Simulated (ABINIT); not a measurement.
# Worked example: self-consistent single point of CuCl (F-43m, 2 atoms in the cell) in ABINIT

Method of the run: PBEsol, PAW (JTH v2.0 PBE PAW, files made for PBE) (plane waves; ABINIT).

Input:

```
# CuCl, JTH v2.0 PBE PAW
pp_dirpath "./"
pseudos "Cu.GGA_PBE-JTH.xml, Cl.GGA_PBE-JTH.xml"
acell 3*1.0 Angstrom
rprim
        -0.0000000000    2.7131150000    2.7131150000
         2.7131150000    0.0000000000    2.7131150000
         2.7131150000    2.7131150000   -0.0000000000
natom 2
ntypat 2
znucl 29 17
typat 1 2
xcart
         0.0000000000    0.0000000000    0.0000000000
         1.3565575000    1.3565575000    1.3565575000
      Angstrom
ecut 60 Ry
pawecutdg 120 Ry
pawxcdev 0
ixc -116133
occopt 3
tsmear 0.02 eV
nband 18
kptopt 1
ngkpt 4 4 4
nshiftk 1
shiftk 0 0 0
nstep 60
toldfe 1.0e-09
prtwf 0
prtden 0
enunit 1
```

Log, with long lists cut:

```
 Symmetries : space group F-4 3 m (#216); Bravais cF (face-center cubic)

 -outvars: echo values of preprocessed input variables --------
            acell      1.8897261329E+00  1.8897261329E+00  1.8897261329E+00 Bohr
             ecut      3.00000000E+01 Hartree
           enunit           1
              ixc     -116133
         kptrlatt        4    0    0      0    4    0      0    0    4
          kptrlen      2.90029424E+01
            natom           2
            nband          18
            ngfft          36      36      36
          ngfftdg          54      54      54
             nkpt           8
            nstep          60
             nsym          24
           ntypat           2
           occopt           3
        pawecutdg      6.00000000E+01 Hartree
         pawxcdev           0
            rprim     -0.0000000000E+00  2.7131150000E+00  2.7131150000E+00
                       2.7131150000E+00  0.0000000000E+00  2.7131150000E+00
                       2.7131150000E+00  2.7131150000E+00 -0.0000000000E+00
          spgroup         216
           toldfe      1.00000000E-09 Hartree
           tsmear      7.34986508E-04 Hartree
            typat      1  2
           useylm           1
             xred      0.0000000000E+00  0.0000000000E+00  0.0000000000E+00
                       2.5000000000E-01  2.5000000000E-01  2.5000000000E-01
            znucl       29.00000   17.00000

== DATASET  1 ==================================================================

 Real(R)+Recip(G) space primitive vectors, cartesian coordinates (Bohr,Bohr^-1):
 R(1)=  0.0000000  5.1270443  5.1270443  G(1)= -0.0975221  0.0975221  0.0975221
 R(2)=  5.1270443  0.0000000  5.1270443  G(2)=  0.0975221 -0.0975221  0.0975221
 R(3)=  5.1270443  5.1270443  0.0000000  G(3)=  0.0975221  0.0975221 -0.0975221
 Unit cell volume ucvol=  2.6954496E+02 bohr^3
 Angles (23,13,12)=  6.00000000E+01  6.00000000E+01  6.00000000E+01 degrees

 Coarse grid specifications (used for wave-functions):

 getcut: wavevector=  0.0000  0.0000  0.0000  ngfft=  36  36  36
         ecut(hartree)=     30.000   => boxcut(ratio)=   2.01370

 Fine grid specifications (used for densities):

 getcut: wavevector=  0.0000  0.0000  0.0000  ngfft=  54  54  54
         ecut(hartree)=     60.000   => boxcut(ratio)=   2.13658

   1.08981412E+03                                ecore*ucvol(ha*bohr**3)

_setup2: Arith. and geom. avg. npw (full set) are    2117.047    2116.989

--- !BeginCycle
solver: {iscf: 17, nstep: 60, nline: 4, wfoptalg: 10, }
tolerances: {toldfe: 1.00E-09, }
...

     iter   Etot(hartree)      deltaE(h)  residm     nres2
 ETOT  1  -208.59592120483    -2.086E+02 3.177E+01 2.410E+01
 ETOT  2  -213.23202061020    -4.636E+00 1.615E-01 2.985E+02
 ETOT  3  -213.00448271268     2.275E-01 5.916E-02 1.724E+01
 ETOT  4  -212.98851797602     1.596E-02 4.146E-02 7.195E+00
 ETOT  5  -212.97739382851     1.112E-02 1.966E-02 2.290E+00
 ETOT  6  -212.97153260125     5.861E-03 1.146E-02 2.653E-01
   [... 4 lines left out ...]
 ETOT 11  -212.97122088400    -3.079E-07 1.301E-04 2.594E-05
 ETOT 12  -212.97122086326     2.074E-08 3.834E-05 7.693E-06
 ETOT 13  -212.97122085469     8.562E-09 2.290E-05 1.682E-06
 ETOT 14  -212.97122085454     1.544E-10 6.782E-06 4.850E-07
 ETOT 15  -212.97122085418     3.590E-10 4.074E-06 1.298E-07

 At SCF step   15, etot is converged :
  for the second time, diff in etot=  3.590E-10 < toldfe=  1.000E-09

 Cartesian components of stress tensor (hartree/bohr^3)
  sigma(1 1)=  1.29847933E-04  sigma(3 2)=  0.00000000E+00
  sigma(2 2)=  1.29847933E-04  sigma(3 1)=  0.00000000E+00
  sigma(3 3)=  1.29847933E-04  sigma(2 1)=  0.00000000E+00

 ----iterations are completed or convergence reached----

 reduced coordinates (array xred) for    2 atoms
       0.000000000000      0.000000000000      0.000000000000
       0.250000000000      0.250000000000      0.250000000000
 cartesian forces (eV/Angstrom) at end:
    1      0.00000000000000    -0.00000000000000    -0.00000000000000
    2     -0.00000000000000     0.00000000000000     0.00000000000000
 frms,max,avg= 1.3074263E-27 1.6878800E-27   0.000E+00  0.000E+00  0.000E+00 e/A
 length scales=  1.889726132886  1.889726132886  1.889726132886 bohr
              =  1.000000000000  1.000000000000  1.000000000000 angstroms
 Fermi (or HOMO) energy (eV) =   4.08413   Average Vxc (eV)=  -9.49973
 Eigenvalues (   eV  ) for nkpt=   8  k points:
 kpt#   1, nband= 18, wtk=  0.01563, kpt=  0.0000  0.0000  0.0000 (reduced coord)
-106.89599  -64.47309  -64.47309  -64.47309  -13.06461   -1.00928   -1.00928   -1.00928
   2.38320    2.38320    3.87350    3.87350    3.87350    4.27278   10.44176   10.44176
  10.44176   15.27003
 prteigrs : prtvol=0 or 1, do not print more k-points.

--- !EnergyTerms
comment             : Components of total free energy in Hartree
kinetic             :  1.76065137497766E+01
hartree             :  6.87950882725456E+01
xc                  : -7.26646740775174E+00
Ewald energy        : -1.02062137997524E+02
psp_core            :  4.04316271451920E+00
local_psp           : -1.64735495753312E+02
spherical_terms     : -2.93519624961225E+01
internal            : -2.12971298917869E+02
'-kT*entropy'       : -4.03879046515406E-08
total_energy        : -2.12971298958257E+02
total_energy_eV     : -5.79524376711595E+03
...

-Cartesian components of stress tensor (GPa)         [Pressure= -3.8203E+00 GPa]
- sigma(1 1)=  3.82025743E+00  sigma(3 2)=  0.00000000E+00
- sigma(2 2)=  3.82025743E+00  sigma(3 1)=  0.00000000E+00
- sigma(3 3)=  3.82025743E+00  sigma(2 1)=  0.00000000E+00

 Calculation completed.
```

The run converged in 15 iterations.

The starting cell has typed, rounded lattice constants, without a prior relaxation at this level. Its lattice was rescaled by up to half a per cent. The potentials were made for another functional than the one used. With a pressure of about -4 GPa the cell is away from its equilibrium volume at this level.

Cost on one core of a shared machine: roughly 30 s.
